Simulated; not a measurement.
Starting structure for a constructed model of the (111)A surface of zinc-blende CdTe, Cd-terminated, 2x2 Te adatom at H3 (bottom of the slab: 2 H on 4 bottom sites).

```
CELL_PARAMETERS angstrom
      9.36209     0.00000     0.00000
     -4.68105     8.10781     0.00000
      0.00000     0.00000    31.50000
ATOMIC_POSITIONS crystal
  Te 0.00000 0.00000 0.31306
  Te 0.50000 0.00000 0.31306
  Te 0.00000 0.50000 0.31306
  Te 0.50000 0.50000 0.31306
  Cd 0.33333 0.16667 0.34339
  Cd 0.83333 0.16667 0.34339
  Cd 0.33333 0.66667 0.34339
  Cd 0.83333 0.66667 0.34339
  Te 0.33333 0.16667 0.43439
  Te 0.83333 0.16667 0.43439
  Te 0.33333 0.66667 0.43439
  Te 0.83333 0.66667 0.43439
  Cd 0.16667 0.33333 0.46473
  Cd 0.66667 0.33333 0.46473
  Cd 0.16667 0.83333 0.46473
  Cd 0.66667 0.83333 0.46473
  Te 0.16667 0.33333 0.55573
  Te 0.66667 0.33333 0.55573
  Te 0.16667 0.83333 0.55573
  Te 0.66667 0.83333 0.55573
  Cd 0.00000 0.00000 0.58606
  Cd 0.50000 0.00000 0.58606
  Cd 0.00000 0.50000 0.58606
  Cd 0.50000 0.50000 0.58606
  Te 0.00000 0.00000 0.67706
  Te 0.50000 0.00000 0.67706
  Te 0.00000 0.50000 0.67706
  Te 0.50000 0.50000 0.67706
  Cd 0.33333 0.16667 0.70740
  Cd 0.83333 0.16667 0.70740
  Cd 0.33333 0.66667 0.70740
  Cd 0.83333 0.66667 0.70740
  H  0.00000 0.00000 0.25750
  H  0.50000 0.50000 0.25750
  Te 0.16667 0.33333 0.74250
```

Computed with PBE (plane waves to 420 eV, PAW).

Slab: 35 atoms, 15.3 Å thick at the start with caps and adatoms; k 3x3x1, smearing 0.025 eV, dipole-corrected; 8 atoms held, the rest relaxed; symmetry of the start imposed; no spin, no spin-orbit, no U. Held atoms (counted from 1): 9, 10, 11, 12, 13, 14, 15, 16.

Task: Which atoms move most when this structure relaxes, how far, and what energy is gained?

Result: the energy falls by 2.57 eV. In PBE it is, or lies within 0.01 eV a 1x1 cell of, the lowest of the 3 structures of its composition computed so far; subsurface sites and larger cells were not tried. Moves over a fifth of the largest (Å, atoms counted from 1):

```
atom     Δx     Δy     Δz
----  -----  -----  -----
Cd32   0.00   0.00  -0.91
Te35   0.00   0.00   0.87
Te26   0.00   0.00   0.62
Cd22   0.00   0.00   0.50
H33    0.05  -0.04   0.43
H34    0.05  -0.02   0.43
Cd29  -0.27   0.16   0.24
Cd30   0.27   0.16   0.24
Cd31   0.00  -0.31   0.24
Te1   -0.04   0.03   0.35
Te4   -0.04   0.02   0.35
Cd6   -0.29   0.16   0.01
Cd7   -0.29   0.17   0.01
Te2    0.03  -0.02  -0.31
Te3    0.03  -0.02  -0.29
Cd5    0.23  -0.14   0.01
Cd8    0.22  -0.12  -0.02
Te27   0.03  -0.01  -0.19
Te25   0.00   0.02  -0.18
Te28  -0.02  -0.01  -0.18
```

Path of the relaxation:

```tsv
step	E − E_final (eV)
1	2.568
2	1.578
3	0.978
4	0.535
6	0.034
7	0.001
8	0.000
9	0.000
```
